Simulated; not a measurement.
NH3 on the (0001) surface of wurtzite GaN (2x2 Ga adatom at T4; a constructed slab, bottom: 3 H on 4 bottom sites), one in a cell of 36 Å², energies for each. Energies are against NH3(g), without zero-point or thermal terms; each row is named by its start (#2, #3: further inequivalent places of a kind).

Host crystal: wurtzite GaN, with a band gap (PBE, scalar-relativistic without spin-orbit coupling).

Method: PBE (plane waves to 420 eV, PAW).

Model: 48-atom slab, 13.9 Å thick at the start with caps and adatoms under the adsorbate (thin: gaps and levels are the slab's own), 4x4x1 mesh, Fermi-Dirac 0.01 eV, dipole correction, 23 atoms held, the rest relaxed; each run with such symmetry as its start has; no spin, no spin-orbit, no U, no dispersion correction.

A negative adsorption energy means that the adsorbate is more stable on the surface than in its reference. Starts that drift may end in the same place. Heights count from the host atoms within 0.3 Å of the top one.

```
starting site                           E_ads (eV)  height (Å)  nearest host atom (Å)                     bonded to  change of the vacuum step (eV)  lateral drift (Å)
--------------------------------------  ----------  ----------  ---------------------  ----------------------------  ------------------------------  -----------------
top Ga                                       -0.43        2.29                Ga 2.29                            Ga                           -3.22                0.0
over Ga at depth 1.7 Å                       -0.44        2.21                Ga 2.30                            Ga                           -3.05                1.2
over Ga at depth 1.7 Å #2                    -0.44        2.22                Ga 2.30                            Ga                           -3.05                1.2
hollow Ga-Ga-Ga                              -0.02        0.66                Ga 3.00  none within bonding distance                           -0.76                0.0
hollow Ga-Ga-Ga over Ga at depth 2.1 Å       -1.38        0.17                Ga 2.05                            Ga                           -1.10                0.0
```
